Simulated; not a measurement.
PbS (model structure, started from the zincblende type, F-43m, No. 216, 2 atoms in the cell), treated with HSE06 form with 20 % exact exchange (plane waves, PAW).

Run with plane-wave cutoff 460 eV, 6×6×6 k mesh, Fermi–Dirac smearing 0.01 eV, scalar-relativistic PAW data made under PBE.

Cell (relaxed with PBEsol):

```xyz
2
Lattice="0.0000 3.2715 3.2715 3.2715 0.0000 3.2715 3.2715 3.2715 0.0000" Properties=species:S:1:pos:R:3 pbc="T T T"
S      4.9073     4.9073     4.9073
Pb     0.0000     0.0000     0.0000
```

### Question
What does this level give for the band gap, smallest direct gap on the k points sampled and Γ–Γ gap?

### Answer

* **band gap**: 1.11 eV
* **smallest direct gap on the k points sampled**: 1.65 eV
* **Γ–Γ gap**: 5.03 eV

Note: the relaxation could raise the start's symmetry but not lower it, so the cell can be a saddle point; cell and atoms aren't relaxed at this level (pressure 1.3 GPa).

Spin–orbit coupling is not included; with these elements it can move the gap by several tenths of an eV or more.

Computed values are for the static lattice.

A model structure was made by putting elements into a prototype or built by hand; it is no filed structure, need not be a known phase, and can be a saddle point held by its symmetry.
